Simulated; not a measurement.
Results of r²SCAN+rVV10 (plane waves, PAW) for LiAlO₂ (R-3m, No. 166; structure not from a measured cell).

Numerical settings: plane-wave cutoff 500 eV, 16×16×16 k mesh, Fermi–Dirac smearing 0.05 eV, scalar-relativistic PAW data made under PBE.

Cell (relaxed at this level):

```
CELL_PARAMETERS angstrom
      1.39601     0.80599     4.70092
     -1.39601     0.80599     4.70092
      0.00000    -1.61198     4.70092
ATOMIC_POSITIONS crystal
  Li 0.00000 0.00000 0.00000
  Al 0.50000 0.50000 0.50000
  O  0.23876 0.23876 0.23876
  O  0.76124 0.76124 0.76124
```

What does this level give for the band gap?


band gap: 7.51 eV (on the SCF k mesh)

Note: the relaxation could not lower the start's symmetry, so the cell can be a saddle point above a distorted one.

The program is a quantum-chemistry and plane-wave code.
